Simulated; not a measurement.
Consider Cs2AgBiBr6 (space group Fm-3m, No. 225; a = 10.996 Å). Axes: x, y, z lie along the cube axes.

Computed with Kohn–Sham DFT with the LDA functional, run with PAW and 420 eV plane waves, no spin-orbit coupling.

For the base:

- Band gap: 0.94 eV

The change: tensor shear ε_xy = +1.20 % (engineering shear γ = 0.0240), atoms relaxed at fixed cell.

Q: What happens to the band gap and stress?

A: The band gap decreases by 0.02 eV, from 0.94 eV to 0.92 eV; the stress (xx, yy, zz, yz, xz, xy; compression positive) comes out as (0.00, 0.00, -0.01, 0.00, 0.00, -0.19) GPa.

With Bi present, leaving out spin-orbit coupling can change the band edges. The cells carry an imposed strain or load. Stability against distortions was not tested.
